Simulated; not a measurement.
```yaml
crystal:
  lattice:
    - [21.00000, 0.00000, 0.00000]
    - [0.00000, 20.50000, 0.00000]
    - [0.00000, 0.00000, 5.29279]
  atoms:
    - { symbol: Ga, position: [0.28048, 0.46419, 0.02222] }
    - { symbol: N, position: [0.26895, 0.45483, 0.36676] }
    - { symbol: Ga, position: [0.28048, 0.53581, 0.52222] }
    - { symbol: N, position: [0.26895, 0.54517, 0.86676] }
    - { symbol: Ga, position: [0.35997, 0.32316, 0.02222] }
    - { symbol: N, position: [0.34629, 0.31761, 0.36676] }
    - { symbol: Ga, position: [0.34059, 0.40572, 0.49343] }
    - { symbol: N, position: [0.34377, 0.40760, 0.86822] }
    - { symbol: Ga, position: [0.34059, 0.59428, 0.99343] }
    - { symbol: N, position: [0.34377, 0.59240, 0.36822] }
    - { symbol: Ga, position: [0.35997, 0.67684, 0.52222] }
    - { symbol: N, position: [0.34629, 0.68239, 0.86676] }
    - { symbol: Ga, position: [0.42051, 0.28735, 0.52222] }
    - { symbol: N, position: [0.42266, 0.27244, 0.86676] }
    - { symbol: Ga, position: [0.42438, 0.45528, 0.99365] }
    - { symbol: N, position: [0.42218, 0.45397, 0.37075] }
    - { symbol: Ga, position: [0.42438, 0.54472, 0.49365] }
    - { symbol: N, position: [0.42218, 0.54603, 0.87075] }
    - { symbol: Ga, position: [0.42051, 0.71265, 0.02222] }
    - { symbol: N, position: [0.42266, 0.72756, 0.36676] }
    - { symbol: Ga, position: [0.50000, 0.31144, 0.99343] }
    - { symbol: N, position: [0.50000, 0.31520, 0.36822] }
    - { symbol: Ga, position: [0.50000, 0.41056, 0.49365] }
    - { symbol: N, position: [0.50000, 0.40795, 0.87075] }
    - { symbol: Ga, position: [0.50000, 0.58944, 0.99365] }
    - { symbol: N, position: [0.50000, 0.59205, 0.37075] }
    - { symbol: Ga, position: [0.50000, 0.68856, 0.49343] }
    - { symbol: N, position: [0.50000, 0.68480, 0.86822] }
    - { symbol: Ga, position: [0.57949, 0.28735, 0.52222] }
    - { symbol: N, position: [0.57734, 0.27244, 0.86676] }
    - { symbol: Ga, position: [0.57562, 0.45528, 0.99365] }
    - { symbol: N, position: [0.57782, 0.45397, 0.37075] }
    - { symbol: Ga, position: [0.57562, 0.54472, 0.49365] }
    - { symbol: N, position: [0.57782, 0.54603, 0.87075] }
    - { symbol: Ga, position: [0.57949, 0.71265, 0.02222] }
    - { symbol: N, position: [0.57734, 0.72756, 0.36676] }
    - { symbol: Ga, position: [0.64003, 0.32316, 0.02222] }
    - { symbol: N, position: [0.65371, 0.31761, 0.36676] }
    - { symbol: Ga, position: [0.65941, 0.40572, 0.49343] }
    - { symbol: N, position: [0.65623, 0.40760, 0.86822] }
    - { symbol: Ga, position: [0.65941, 0.59428, 0.99343] }
    - { symbol: N, position: [0.65623, 0.59240, 0.36822] }
    - { symbol: Ga, position: [0.64003, 0.67684, 0.52222] }
    - { symbol: N, position: [0.65371, 0.68239, 0.86676] }
    - { symbol: Ga, position: [0.71952, 0.46419, 0.02222] }
    - { symbol: N, position: [0.73105, 0.45483, 0.36676] }
    - { symbol: Ga, position: [0.71952, 0.53581, 0.52222] }
    - { symbol: N, position: [0.73105, 0.54517, 0.86676] }
```

Levels: PBE (plane waves to 420 eV, PAW); PBE with spin-orbit coupling. Unmarked values and the geometry are of the first. Mesh 1×1×6. No spin polarisation, so a magnetic state wasn't tested. Periodic along z alone, with about 11 Å of vacuum beside it. A model structure. Symmetry and one short period hold its shape; lower forms weren't sought. Buckling under compression is shut out by symmetry and the short period.

### Question
Say what this body is, and give its properties.

### Answer
Bare wurtzite GaN nanowire along [0001], 48 atoms a period. An idealised model, cut from the bulk lattice.
* **largest distance between nuclei across the axis**: 9.88 Å
* **energy over the bulk wurtzite GaN**: +375 meV/atom
* **PBE gap**: 1.69 eV, direct at Γ
* **electron mass along the axis (PBE)**: 0.20 mₑ
* **hole mass along the axis (PBE)**: 4.8 mₑ
* **valence and conduction edges under the vacuum level (PBE)**: 5.83 and 4.14 eV
* **PBE+SOC gap at this geometry**: 1.69 eV
* **axial stiffness dF/dε**: 286 nN
